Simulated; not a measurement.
Start of a relaxation of (MgS)7/(HgS)7 zinc blende (110) superlattice on HgS (MgS and HgS held in this type, which need not be the stable form):

```xyz
28
Lattice="4.2375 0.0000 0.0000 0.0000 5.9900 0.0000 0.0000 0.0000 28.3618" Properties=species:S:1:pos:R:3 pbc="T T T"
Mg     0.0000     0.0000     0.0000
S      2.1187     1.4975     0.0000
Mg     2.1187     2.9950     1.9329
S      0.0000     4.4925     1.9329
Mg     0.0000     0.0000     3.8659
S      2.1187     1.4975     3.8659
Mg     2.1187     2.9950     5.7988
S      0.0000     4.4925     5.7988
Mg     0.0000     0.0000     7.7318
S      2.1187     1.4975     7.7318
Mg     2.1187     2.9950     9.6647
S      0.0000     4.4925     9.6647
Mg     0.0000     0.0000    11.5977
S      2.1187     1.4975    11.5977
Hg     2.1187     2.9950    13.6235
S      0.0000     4.4925    13.6235
Hg     0.0000     0.0000    15.7423
S      2.1187     1.4975    15.7423
Hg     2.1187     2.9950    17.8610
S      0.0000     4.4925    17.8610
Hg     0.0000     0.0000    19.9797
S      2.1187     1.4975    19.9797
Hg     2.1187     2.9950    22.0985
S      0.0000     4.4925    22.0985
Hg     0.0000     0.0000    24.2172
S      2.1187     1.4975    24.2172
Hg     2.1187     2.9950    26.3360
S      0.0000     4.4925    26.3360
```

Level of theory: PBE (plane waves to 420 eV, PAW). No spin–orbit coupling. Its k-point mesh 7×5×1, Fermi–Dirac width 0.01 eV.

Held fixed: cell quantities a, b, angles; free forces relaxed under 0.02 eV/Å.

**Question.** What does it relax into, and how much energy is released?

**Answer.** The energy falls by 0.183 eV, and the end has space group Pmm2, which the start had and the run cannot lower.

```xyz
28
Lattice="4.2375 0.0000 0.0000 0.0000 5.9900 0.0000 0.0000 0.0000 28.3429" Properties=species:S:1:pos:R:3 pbc="T T T"
Mg     0.0000     0.0085    -0.0254
S      2.1187     1.3801     0.0309
Mg     2.1187     3.0051     1.9164
S      0.0000     4.4158     1.9078
Mg     0.0000     0.0004     3.8504
S      2.1187     1.4252     3.8545
Mg     2.1187     2.9943     5.7950
S      0.0000     4.4216     5.7950
Mg     0.0000     0.0004     7.7396
S      2.1187     1.4252     7.7354
Mg     2.1187     3.0051     9.6736
S      0.0000     4.4158     9.6821
Mg     0.0000     0.0085    11.6154
S      2.1187     1.3801    11.5590
Hg     2.1187     3.0104    13.5923
S      0.0000     4.5304    13.6069
Hg     0.0000     0.0393    15.7268
S      2.1187     1.5401    15.7351
Hg     2.1187     3.0445    17.8479
S      0.0000     4.5408    17.8491
Hg     0.0000     0.0507    19.9664
S      2.1187     1.5469    19.9664
Hg     2.1187     3.0445    22.0849
S      0.0000     4.5408    22.0837
Hg     0.0000     0.0393    24.2060
S      2.1187     1.5401    24.1978
Hg     2.1187     3.0104    26.3405
S      0.0000     4.5304    26.3259
```
